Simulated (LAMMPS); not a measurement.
Consider Al (fcc), a cell 116 Å long along the (001) normal (4032 atoms) with 53 % of it melted and the whole then held at 650 K and zero normal pressure in molecular dynamics.

Computed with classical MD, pair style eam/alloy, file AlCu.eam.alloy (LAMMPS).

Question: What does the simulation give for the direction, the interface speed (growth positive)?

Answer: direction: the crystal grows; interface speed (growth positive): 107 ± 8 m/s.
